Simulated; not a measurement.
# Worked sum: formation energy of the neutral Fe_Ge in Ge (diamond, Fd-3m)

This concerns the formation energy of the neutral Fe_Ge in Ge (diamond, Fd-3m). Reaction: 63 Ge (diamond) + Fe (bcc) → cell A.

A: a supercell of 64 sites of Ge (diamond, Fd-3m) with Fe on a Ge site (4 Ge at 2.34 Å); spin state with PBE: net moment 1.5 μB a cell.

Fe (bcc, Im-3m), 1 atom in the cell; spin state with PBE: net moment 2.2 μB a cell.

Method: PAW, neutral cells at 0 K with nuclei at rest, on structures from PBE. The program runs with its default PAW set. Larger cells are relaxed from a start prepared with the learned potential CHGNet till forces fall under 0.03 eV/Å, which some starts already meet. A dispersion term (D3(BJ), or D4 for r2SCAN) was computed beside these levels and is taken off wherever the name lacks it. No search over spin orders was made beyond those shown. PBE closes the gap of Ge, which is a semiconductor in reality, so the defect's levels can share electrons with the host's bands: the moment of cell A needn't be a whole number, and the energy may differ from that of a neutral defect in a host with a gap. Mesh and cell size may move defect energies by 0.1 eV or more. Cell A has symmetry P-43m and got no random move, so less symmetric positions, which may lie lower, weren't tried.

Total energies of the cells in eV, at zero smearing width. They compare only within one column; the weights balance every element.

```tsv
cell	atoms	weight	PBE
A: Ge:Fe_Ge	64	+1	-275062.33638
Ge (diamond)	64	−63/64	-274878.59808
Fe (bcc)	1	−1	-4480.48514
```

PBE: (-275062.33638) − 63/64 × (-274878.59808) − (-4480.48514) = 1.769 eV.

What follows from the PBE value: With the reservoirs of the reaction as written, and without entropy terms or charged states, the share of sites that hold the defect in equilibrium is exp(−1.77 eV/k_BT) = 1.2×10^-9 at 1000 K.
